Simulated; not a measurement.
Terminations of the (111)B surface of zinc-blende AlAs (As plane on top), measured from the surface '2x2 with 3 H on 4 top atoms'. Atoms come from or go to: Al: fcc Al, As: rhombohedral As, H: ½ H2(g), I: ½ I2(g), In: tetragonal indium, N: ½ N2(g), O: ½ O2(g), S: ⅛ S8(g), Si: silicon. ΔE is the energy of forming the row's surface from that one (negative: more stable at these reservoirs); the vacuum level's shift is aligned on the shared bottom. No zero-point or thermal terms. These are constructed structures in small cells; real faces may alloy, dewet or reconstruct in larger ones, and not all known structures of the face are among them. Slabs of about 14 Å with all that they carry, Fermi-Dirac smearing of 0.025 eV. Bottom of the slabs: H caps. Relaxed from the named starts with such symmetry as they have, on meshes of like density; energies extrapolated to zero smearing; no spin-orbit coupling, no U. Spin-polarised runs, if any, are marked in brackets, and their order is one that fits the cell; the others ran without spin. Where a second, spin-polarised start was run, the lower counts. A dash marks a value that is undefined for that row (no clear gap, or no work function of a gapped slab) or was not read reliably on its mesh.

Calculation: PBE (plane waves to 420 eV, PAW).

| surface | atoms added per 1x1 | ΔE per 1x1 (eV) | slab gap (eV) | shift of the vacuum level (eV) | work function (eV) |
|---|---|---|---|---|---|
| 2x2 Si adatom at H3 [spin, 1.0 μB a cell] | -0.75 H, +0.25 Si | 0.60 | 0.23 | 0.31 | – |
| 2x2 Al adatom at T4 | +0.25 Al, -0.75 H | 0.35 | 0.81 | -0.04 | – |
| 2x2 cell from a buckled start [spin, 3.0 μB a cell] | -0.75 H | 0.66 | 0.25 | 0.62 | – |
| 2x2 As adatom at T1 | +0.25 As, -0.75 H | 0.88 | – | 0.29 | – |
| 2x2 As adatom at T4 | +0.25 As, -0.75 H | 0.38 | 0.81 | 0.16 | – |
| 2x2 As adatom at H3 | +0.25 As, -0.75 H | 0.46 | 0.42 | 0.07 | – |
| I on every top atom (like top atoms buckled by 1.0 Å) [spin, 1.0 μB a cell] | -0.75 H, +1 I | -0.03 | – | 1.27 | – |
| SH on every top atom [spin start, no net moment] | +0.25 H, +1 S | 0.04 | – | 0.04 | 3.51 |
| 2x2 with 3 OH on 4 top atoms (like top atoms buckled by 0.3 Å) | +0.75 O | -1.37 | 1.07 | 0.72 | – |
| NH2 on every top atom [spin start, no net moment] | +1.25 H, +1 N | … | – | -0.87 | 2.59 |
| 2x2 with 1 H on 4 top atoms [spin, 2.0 μB a cell] | -0.5 H | 0.50 | – | 0.50 | 5.18 |
| 2x2 In adatom at T4 | -0.75 H, +0.25 In | 0.34 | 0.41 | -0.12 | – |

Q: Complete the blanks.

A: 
- NH2 on every top atom [spin start, no net moment], ΔE per 1x1 (eV): 0.00
